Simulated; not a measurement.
Starting geometry of a relaxation of a model of amorphous hafnium silicate (Hf18O38Si), as a machine-learned potential (CHGNet) left it. It is a model cell: composition and starting density were chosen by hand, and all elements were melted together.

```
Hf18O38Si
1.0
    9.05510     0.00000     0.00000
    0.00000     9.05510     0.00000
    0.00000     0.00000     9.05510
Hf O Si
18 38 1
Cartesian
  3.91077   7.32951   1.81902
  8.22103   8.14044   7.74752
  4.88885   4.73555   3.72433
  2.17487   0.74646   7.48073
  2.14349   4.18553   6.93342
  5.38675   1.42391   2.77348
  8.39675   3.19425   2.80755
  1.28157   6.47126   3.93818
  1.02221   0.14701   1.89959
  2.67202   2.23014   4.22269
  7.24787   2.38153   8.94398
  0.70322   5.43403   0.75017
  4.11754   3.54413   0.39985
  8.44962   1.41644   5.47543
  6.51948   5.78470   0.78310
  7.10638   7.82034   4.00187
  5.03359   6.47441   7.01403
  7.86171   4.84088   6.16630
  5.95464   4.11648   8.65030
  3.78083   5.10762   7.59766
  2.34873   8.26836   4.44528
  5.50136   8.46004   2.60897
  5.46963   1.93553   0.84418
  1.67165   5.61198   5.63435
  6.32893   3.31418   3.08342
  8.01287   4.24032   1.01435
  8.28241   6.89671   0.46312
  4.59742   5.17623   1.55521
  6.46626   6.10923   2.85208
  4.23233   0.96594   4.65699
  3.27763   2.31615   8.00442
  1.83503   7.01458   1.56757
  3.44053   6.17202   3.45850
  1.03527   0.01755   8.92267
  8.97817   8.02607   3.13830
  7.69593   2.58424   6.98212
  5.07161   7.49689   5.14134
  0.55993   0.01129   6.46587
  1.54995   2.26303   6.07825
  3.55562   8.45742   6.82576
  0.70652   4.83052   2.75021
  8.64721   1.77530   1.31751
  2.14894   4.20412   0.22971
  0.83967   1.70018   3.49484
  3.03856   0.26924   2.02755
  8.43849   3.46288   4.80258
  0.27767   4.84696   7.66372
  3.77062   2.90729   2.62861
  7.30804   8.73345   5.86851
  5.03936   7.12104   0.02062
  6.99513   6.42609   7.44013
  8.33954   6.32890   4.90839
  5.85572   5.02859   5.58903
  3.44636   3.80580   5.05921
  7.17469   0.42094   8.51228
  7.20349   1.03112   3.77318
  3.77867   8.48733   5.16196
```

Level of theory: PBE, scalar-relativistic without spin-orbit coupling (plane waves to 420 eV, PAW). Sampling: the zone centre alone; Fermi-Dirac width 0.02 eV; no spin polarisation. The cell may change its shape at fixed volume.

Neighbours within Hf-Hf 3.34 Å, Hf-O 2.60 Å, Hf-Si 2.89 Å, O-O 1.58 Å, O-Si 2.12 Å, Si-Si 2.60 Å count as bonded. Two cations that share two anions don't count as bonded, nor two that share one unless they lie closer than Hf-Hf 3.25 Å, Hf-Si 2.81 Å, Si-Si 2.38 Å.

Q: What does the relaxation do?

A: The energy falls by 10 meV/atom in 25 steps, and the largest force component goes from 0.45 to 0.006 eV/Å. The run converged. Stress components of up to 2.1 GPa stay. Mean coordination at one set of cut-offs (metal atoms count anions alone where O, N, F or Cl are present): Hf 6.28 to 6.22, O 3.08 to 3.05, Si 4.00 to 4.00.

Q: How do the atoms move (Å, apart from the cell's own change and a common shift)?

A: 
```tsv
atom	dx	dy	dz
O21	0.32	0.68	0.59
Si57	0.48	0.29	0.21
O30	0.46	0.21	0.06
O40	0.47	0.07	0.18
O24	0.18	0.33	0.26
O45	-0.28	-0.05	0.30
O29	0.35	0.04	-0.14
Hf10	-0.05	-0.34	-0.07
Hf3	-0.30	-0.15	0.05
Hf18	-0.25	-0.14	0.10
O54	-0.29	-0.05	-0.07
O32	0.00	0.02	-0.28
Hf8	-0.14	-0.10	0.21
Hf4	0.03	-0.13	-0.23
Hf13	0.02	0.06	-0.25
O33	-0.22	0.07	0.05
O35	0.16	-0.06	0.16
Hf9	-0.16	-0.10	-0.13
O48	0.07	-0.12	0.13
O52	-0.02	-0.07	0.18
O53	-0.17	-0.09	-0.02
Hf2	0.05	-0.09	-0.15
O38	-0.04	-0.12	-0.12
O56	0.10	-0.09	-0.11
O34	0.09	0.02	-0.15
Hf1	-0.15	-0.04	0.03
O42	-0.14	-0.08	-0.01
O31	-0.03	-0.06	-0.14
O50	-0.11	-0.06	0.08
O22	-0.12	-0.04	0.01
O37	0.10	-0.05	-0.06
Hf6	0.12	0.03	-0.03
O19	0.04	0.04	-0.11
O51	-0.12	0.02	0.03
O39	-0.11	-0.04	-0.03
O28	0.02	-0.03	0.11
O44	-0.05	0.02	-0.10
Hf17	-0.09	0.02	0.04
Hf15	0.04	0.09	-0.03
O27	0.05	0.09	-0.02
O55	0.03	-0.07	-0.06
O47	-0.07	0.05	-0.05
O20	0.00	-0.09	0.01
O23	-0.02	0.06	-0.07
O25	0.00	0.06	0.07
Hf5	-0.06	0.01	-0.07
O43	0.00	0.00	-0.08
Hf12	-0.04	-0.04	-0.05
Hf14	0.03	-0.03	-0.06
Hf11	-0.05	-0.04	-0.04
Hf7	-0.05	0.05	0.00
O26	-0.01	-0.03	-0.06
O49	-0.02	0.05	-0.03
O36	-0.03	0.00	-0.04
Hf16	-0.01	-0.03	-0.03
O41	-0.03	0.02	0.01
O46	0.01	0.02	0.01
```
